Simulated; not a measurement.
Time series of an NVE run of TiN (rock salt; ideal stoichiometry), cell Ti32N32, begun in the crystal structure, held near 7 GPa [in the run: it stayed crystalline; density 5.44 g/cm³]. Computed with PBE (plane waves, PAW). Free energies are counted from the first row's. On the run's last frame a denser k-mesh moved the forces by 0.144 eV/Å rms, the static pressure by -0.16 GPa and the free energy by -2 meV/atom, which is about how far such values are converged.

```
t (fs)  F − F0 (eV)  E_kin (eV)  P (GPa)
------  -----------  ----------  -------
0.0           0.000       2.285     7.53
36.0         -0.558       2.840     7.34
72.0         -0.417       2.701     7.47
108.0         0.118       2.168     7.48
144.0        -0.450       2.734     7.37
180.0         0.019       2.266     7.65
216.0        -0.233       2.517     7.54
252.0        -0.423       2.707     7.43
288.0        -0.416       2.699     7.29
324.0        -0.425       2.708     7.37
360.0         0.046       2.240     7.59
396.0        -0.370       2.655     7.40
432.0        -0.258       2.541     7.47
468.0        -0.497       2.781     7.32
504.0        -0.350       2.634     7.43
540.0        -0.147       2.431     7.63
576.0        -0.396       2.681     7.41
612.0         0.073       2.212     7.79
648.0        -0.070       2.356     7.80
684.0        -0.361       2.645     7.17
720.0        -0.311       2.595     7.57
756.0        -0.149       2.434     7.32
792.0        -0.549       2.833     7.02
828.0        -0.029       2.313     7.72
864.0        -0.445       2.730     7.27
900.0        -0.033       2.317     7.49
936.0        -0.374       2.659     7.22
972.0        -0.218       2.502     7.37
1008.0       -0.252       2.537     7.30
1044.0       -0.284       2.568     7.48
1080.0       -0.409       2.692     7.13
1116.0        0.040       2.245     7.58
1152.0       -0.119       2.404     7.52
1188.0       -0.300       2.584     7.45
1224.0       -0.341       2.624     7.37
1260.0       -0.186       2.471     7.52
1296.0       -0.251       2.535     7.16
1332.0       -0.374       2.658     7.16
1368.0       -0.097       2.382     7.36
1404.0       -0.252       2.537     7.49
1440.0       -0.294       2.578     7.31
1476.0       -0.080       2.364     7.52
1512.0       -0.281       2.566     7.14
1548.0        0.171       2.115     7.62
1584.0       -0.412       2.696     7.23
1620.0       -0.249       2.533     7.22
1656.0       -0.449       2.732     7.20
1692.0       -0.399       2.682     7.15
1728.0       -0.111       2.396     7.59
1764.0       -0.269       2.553     7.38
1800.0        0.062       2.224     7.42
1836.0       -0.358       2.642     7.50
1872.0        0.021       2.264     7.68
1908.0       -0.522       2.804     7.28
1944.0       -0.324       2.608     7.48
1980.0       -0.219       2.502     7.60
2016.0       -0.601       2.884     6.98
2052.0       -0.083       2.367     7.57
2088.0       -0.462       2.745     7.18
2124.0       -0.265       2.549     7.37
2160.0       -0.129       2.414     7.40
2196.0       -0.486       2.769     7.44
2232.0        0.120       2.165     7.75
2268.0       -0.238       2.522     7.51
2304.0       -0.081       2.365     7.66
2340.0       -0.352       2.636     7.26
2376.0       -0.040       2.324     7.48
2412.0       -0.222       2.506     7.47
2448.0       -0.305       2.589     7.49
```

### Question
Estimate the mean temperature and pressure of the run and judge its energy conservation.

### Answer
With 3N − 3 = 189 degrees of freedom, T = 2⟨E_kin⟩/((3N − 3)k_B) = 310 ± 1 K over all steps; mean pressure 7.42 ± 0.02 GPa; F + E_kin drifts by 0.00 meV/atom per ps, negligible against the kinetic energy of 40 meV/atom.
